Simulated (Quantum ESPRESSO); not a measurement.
A self-consistent single point of EuSe (Fm-3m, 8 atoms in the cell) with Quantum ESPRESSO.

Computed with LDA (PZ), SSSP 1.1.2 efficiency (PBE) pseudopotentials (plane waves; Quantum ESPRESSO).

The change in words: 2 x 2 x 1 supercell; K_POINTS: automatic 4 4 4 0 0 0 → automatic 2 2 4 0 0 0. Reference geometry:
```yaml
crystal:
  lattice:
    - [-3.04905, 0.00000, 3.04905]
    - [0.00000, 3.04905, 3.04905]
    - [-3.04905, 3.04905, 0.00000]
  atoms:
    - { symbol: Eu, position: [0.00000, 0.00000, 0.00000], spin: 7.0 }
    - { symbol: Se, position: [0.50000, 0.50000, 0.50000] }
```
(The spins are starting values, not results.)

Reference input (self-consistent single point, DFT, LDA (PZ), plane waves, SSSP 1.1.2 efficiency (PBE) pseudopotentials): ecutwfc = 50 Ry; ecutrho = 400 Ry; occupations = smearing; smearing = gaussian; degauss = 0.0073499 Ry; nspin = 2; input_dft = pz; potentials = {Eu: Eu.GGA-PBE-paw-v1.0.UPF, Se: Se_pbe_v1.uspp.F.UPF}; K_POINTS = automatic 4 4 4 0 0 0; conv_thr = 1e-10 Ry; mixing_beta = 0.4. This run's input differs from it in these lines:

```diff
@@ -9,5 +9,4 @@
 &SYSTEM
- ibrav = 2
- celldm(1) = 11.5237313217
- nat = 2
+ ibrav = 0
+ nat = 8
  ntyp = 2
@@ -31,5 +30,15 @@
 Eu    0.0000000000    0.0000000000    0.0000000000
-Se   -3.0490480000    3.0490480000    3.0490480000
+Eu    3.0490480000    0.0000000000    3.0490480000
+Eu    0.0000000000    3.0490480000    3.0490480000
+Eu    3.0490480000    3.0490480000    6.0980960000
+Se    3.0490480000    3.0490480000    3.0490480000
+Se    6.0980960000    3.0490480000    6.0980960000
+Se    3.0490480000    6.0980960000    6.0980960000
+Se    6.0980960000    6.0980960000    9.1471440000
 K_POINTS {automatic}
-4 4 4  0 0 0
+2 2 4  0 0 0
+CELL_PARAMETERS {angstrom}
+   0.0000000000     6.0980960000     6.0980960000
+   6.0980960000     0.0000000000     6.0980960000
+   3.0490480000     3.0490480000     0.0000000000
```

Log, with long lists cut:

```
     Self-consistent Calculation

     iteration #  1     ecut=    50.00 Ry     beta= 0.40

     total energy              =   -2676.94451428 Ry
     estimated scf accuracy    <       8.91023501 Ry

     total magnetization       =    18.00 Bohr mag/cell
     absolute magnetization    =    24.40 Bohr mag/cell

     iteration #  2     ecut=    50.00 Ry     beta= 0.40
     c_bands:  1 eigenvalues not converged

     total energy              =   -2679.18287495 Ry
     estimated scf accuracy    <     183.12585385 Ry

     total magnetization       =     1.39 Bohr mag/cell
     absolute magnetization    =     1.89 Bohr mag/cell

   [... lines left out ...]

   [... 95 blocks of this kind left out ...]

     iteration # 99     ecut=    50.00 Ry     beta= 0.40

     total energy              =   -2684.51994890 Ry
     estimated scf accuracy    <       1.21264216 Ry

     total magnetization       =    18.00 Bohr mag/cell
     absolute magnetization    =    18.88 Bohr mag/cell

     iteration #100     ecut=    50.00 Ry     beta= 0.40

     total energy              =   -2684.48926719 Ry
     estimated scf accuracy    <       0.94074127 Ry

     total magnetization       =    18.00 Bohr mag/cell
     absolute magnetization    =    18.92 Bohr mag/cell
     End of self-consistent calculation

     convergence NOT achieved after 100 iterations: stopping

   JOB DONE.
```

The run ended unconverged after 100 iterations. The likely cause is the default band count, not the physics of the supercell: with 92 electrons and 55 bands per spin, the total moment can't exceed 18 Bohr magnetons, too few for four ferromagnetic Eu atoms at about 7 each. A larger nbnd is needed for that state.  The full log also holds: “c_bands:  1 eigenvalues not converged”. The full log also holds: “c_bands:  3 eigenvalues not converged”.

The starting cell comes from a database of computed structures (which also holds hypothetical and non-ambient phases and stackings), without a prior relaxation at this level. Its lattice was rescaled by up to half a per cent. Spin-orbit coupling is off.

Cost on one core of a shared machine: roughly 30 min.
